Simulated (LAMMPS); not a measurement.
System: a melt made from Si (diamond structure), 1728 atoms, at 2360 K and 0 GPa, brought to that temperature within a few picoseconds.

Model: classical MD, pair style tersoff/mod/c, file Si.tersoff.modc, run in LAMMPS.

Question: Give the self-diffusion coefficient of Si (not corrected for cell size; error set to 5 % at least), the volume per atom, the density, the most common Si-Si-Si angle, the coordination number as this potential yields it.

Answer: self-diffusion coefficient of Si (not corrected for cell size; error set to 5 % at least): (6.9 ± 0.3) × 10^-5 cm²/s; volume per atom: 19.713 ± 0.010 Å³; density: 2.366 ± 0.001 g/cm³; most common Si-Si-Si angle: in the 3° bin centred on 94.5° (mean of all 105°); coordination number: 4.55 (counted to 2.90 Å).
